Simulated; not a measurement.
# Step by step: formation energy of KPbB6C6 (Pm-3) from the elements

Subject: the formation energy of KPbB6C6 (Pm-3) from the elements. Reaction: 6 B (R-3m) + Pb (fcc) + K (bcc) + 6 C (graphite) → KPbB6C6 (Pm-3). A negative value means that the right-hand side lies lower. The value is per atom of the solid.

KPbB6C6 (Pm-3), 14 atoms in the cell; this is a structure built by hand that this text hasn't matched to a measured one. Conventional cell: a = b = c = 4.8646 Å, α = β = γ = 90.00°.

Method: PAW, neutral cells at 0 K with nuclei at rest, on structures from PBE+D3(BJ). The program runs with its default PAW set. Other levels take these structures. The lattices are those relaxed with PBE+D3(BJ), so at other levels the solids can be strained, which adds to the spread. A dispersion term (D3(BJ), or D4 for r2SCAN) was computed beside these levels and is taken off wherever the name lacks it. Spin-orbit coupling is left out.

Total energies of the cells in eV, at zero smearing width. They compare only within one column; the weights balance every element.

| cell | atoms | weight | r2SCAN | RPBE |
|---|---|---|---|---|
| KPbB6C6 (Pm-3) | 14 | +2 | -15904.22815 | -15909.83548 |
| B (R-3m) | 12 | −1 | -1878.62213 | -1883.98291 |
| Pb (fcc) | 1 | −2 | -11920.85511 | -11921.63707 |
| K (bcc) | 1 | −2 | -1542.47049 | -1542.06650 |
| C (graphite) | 4 | −3 | -1006.66207 | -1008.87576 |

r2SCAN: 2 × (-15904.22815) − (-1878.62213) − 2 × (-11920.85511) − 2 × (-1542.47049) − 3 × (-1006.66207) = 16.803 eV; dividing by 28 atoms gives 0.60 eV/atom.

RPBE: 2 × (-15909.83548) − (-1883.98291) − 2 × (-11921.63707) − 2 × (-1542.06650) − 3 × (-1008.87576) = 18.346 eV; dividing by 28 atoms gives 0.66 eV/atom.

What follows from the r2SCAN value: A formula unit of KPbB6C6 has 14 atoms, so it forms with 0.6001 × 14 = 8.401 eV, or 810.6 kJ/mol at 96.485 kJ/mol per eV.
